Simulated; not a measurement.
Start from ZrS₂ in the CdI2 type structure (space group P-3m1, No. 164; layered, stacked along the Cartesian z axis).

```yaml
crystal:
  lattice:
    - [3.57808, 0.00000, 0.00000]
    - [-1.78904, 3.09871, 0.00000]
    - [0.00000, 0.00000, 5.54013]
  atoms:
    - { symbol: Zr, position: [0.00000, 0.00000, 0.00000] }
    - { symbol: S, position: [0.33333, 0.66667, 0.26473] }
    - { symbol: S, position: [0.66667, 0.33333, 0.73527] }
```

Cartesian axes are those of the cell as printed.

Method: PBEsol-D3(BJ), PAW, cutoff 420 eV, scalar-relativistic without spin-orbit coupling.

Perturbation: every lattice vector is stretched by 3.00 %; the atoms relax in the strained cell.

Predict the stress tensor and what it implies for the stiffness.

Stress of the strained cell less that of the base (GPa, compression positive):
```
  -4.70    0.00    0.00
   0.00   -4.70    0.00
   0.00    0.00   -1.83
```

Then B = −ΔP/(ΔV/V₀) with ΔV/V₀ = 0.0927 gives secant stiffness values (nonlinear terms included at this strain): B (at held cell shape, above the free-shape value) ≈ 40 GPa.

As a check, the harmonic strain energy −½ V₀ Δσ:ε is 22 meV/atom; the computed energy rise is 24 meV/atom.

No phonon test of stability was made.
